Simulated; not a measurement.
A stack in vacuum: 4 layers of PbI2, started at antiparallel, shifted by (2/3,1/3) (PbI2 octahedral (1T); facing atoms over hollows or bridges).

These are PBE+D3(BJ) (plane waves to 420 eV, PAW) values and carry that method's errors. Scalar-relativistic, without spin–orbit coupling; with elements this heavy it can move edges by tenths of an eV. Its k-point mesh 9×9×1, Fermi–Dirac width 0.01 eV. A dipole correction is on.

Question: Predict its spacing and gap.

Answer: The gap between facing atomic planes comes out as 3.24, 3.22, 3.24 Å and the step of the vacuum level across the stack (top less bottom) is 0.00 eV. The PBE gap over the mesh and listed points off it comes out as 2.30 eV, direct and the valence and conduction edges under the vacuum level of the lower face is 6.12 and 3.82 eV.
